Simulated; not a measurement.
Bare W wire along [100], 45 atoms a period

Computed with PBE (plane waves to 420 eV, PAW). Mesh 1×1×20. No spin polarisation, so a magnetic state wasn't tested. One-dimensional cell, images about 11 Å apart. An idealised model, cut from the bulk lattice. It keeps the symmetry and period of its start, so it need not be a minimum against all distortions. Values not marked SOC lack spin–orbit coupling. Buckling under compression is shut out by symmetry and the short period.

| Property | Result |
|---|---|
| period along the axis (45 atoms) | 3.125 Å |
| largest distance between nuclei across the axis | 15.88 Å |
| energy over the bulk W | +846 meV/atom |
| PBE gap | none (under 0.01 eV) |
| work function (PBE) | 4.34 eV |
| axial stiffness dF/dε | 763 nN |

```xyz
45
Lattice="27.0000 0.0000 0.0000 0.0000 27.0000 0.0000 0.0000 0.0000 3.1254" Properties=species:S:1:pos:R:3 pbc="T T T"
W      5.7275    11.8724     1.5627
W      5.7275    15.1276     1.5627
W      7.1538    10.3627     0.0000
W      7.1091    13.5000     0.0000
W      7.1538    16.6373     0.0000
W      8.7590     8.7590     1.5627
W      8.7397    11.9065     1.5627
W      8.7397    15.0935     1.5627
W      8.7590    18.2410     1.5627
W     10.3627     7.1538     0.0000
W     10.3053    10.3053     0.0000
W     10.3219    13.5000     0.0000
W     10.3053    16.6947     0.0000
W     10.3627    19.8462     0.0000
W     11.8724     5.7275     1.5627
W     11.9065     8.7397     1.5627
W     11.9100    11.9100     1.5627
W     11.9100    15.0900     1.5627
W     11.9065    18.2603     1.5627
W     11.8724    21.2725     1.5627
W     13.5000     7.1091     0.0000
W     13.5000    10.3219     0.0000
W     13.5000    13.5000     0.0000
W     13.5000    16.6781     0.0000
W     13.5000    19.8909     0.0000
W     15.1276     5.7275     1.5627
W     15.0935     8.7397     1.5627
W     15.0900    11.9100     1.5627
W     15.0900    15.0900     1.5627
W     15.0935    18.2603     1.5627
W     15.1276    21.2725     1.5627
W     16.6373     7.1538     0.0000
W     16.6947    10.3053     0.0000
W     16.6781    13.5000     0.0000
W     16.6947    16.6947     0.0000
W     16.6373    19.8462     0.0000
W     18.2410     8.7590     1.5627
W     18.2603    11.9065     1.5627
W     18.2603    15.0935     1.5627
W     18.2410    18.2410     1.5627
W     19.8462    10.3627     0.0000
W     19.8909    13.5000     0.0000
W     19.8462    16.6373     0.0000
W     21.2725    11.8724     1.5627
W     21.2725    15.1276     1.5627
```
